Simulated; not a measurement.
Consider Zr in the hcp (Mg type) structure (space group P6_3/mmc, No. 194; a = 3.246 Å, c = 5.151 Å).

Structures relaxed with r2SCAN (PAW; 500 eV plane waves; spin-orbit coupling left out), earlier PAW set.

Base:

Simulated powder pattern, Cu Kα1, λ = 1.54056 Å (kinematic, ideal powder, no thermal factors, no anomalous dispersion; the 10 strongest lines at most, above 2 %, up to 2θ = 90°):

```tsv
2θ (°)	I/Imax (%)	hkl
31.81	24	(100)
34.80	25	(002)
36.38	100	(101)
47.86	15	(102)
56.67	18	(110)
63.43	19	(103)
68.25	21	(112)
69.23	15	(201)
77.27	3.6	(202)
82.28	3.1	(104)
```

The change: La takes the place of Zr on all its sites, then cell and atoms are relaxed. The simple hcp stacking is kept, so this is a hypothetical form of La, whose stable form at room temperature is double hcp.

Where do the lines fall after the change?


Simulated powder pattern, Cu Kα1, λ = 1.54056 Å (kinematic, ideal powder, no thermal factors, no anomalous dispersion; the 10 strongest lines at most, above 2 %, up to 2θ = 90°):

| 2θ (°) | d (Å) | I/Imax (%) | hkl |
|---|---|---|---|
| 26.97 | 3.303 | 24 | (100) |
| 29.59 | 3.016 | 25 | (002) |
| 30.84 | 2.897 | 100 | (101) |
| 40.47 | 2.227 | 16 | (102) |
| 47.65 | 1.907 | 20 | (110) |
| 53.29 | 1.718 | 21 | (103) |
| 57.10 | 1.612 | 23 | (112) |
| 57.84 | 1.593 | 16 | (201) |
| 78.12 | 1.222 | 14 | (211) |
| 81.26 | 1.183 | 8.4 | (114) |

The indices refer to each structure's own conventional cell; one index is shown for lines that coincide.

Whether these cells are dynamically stable was not tested. All final runs are without spin polarisation.
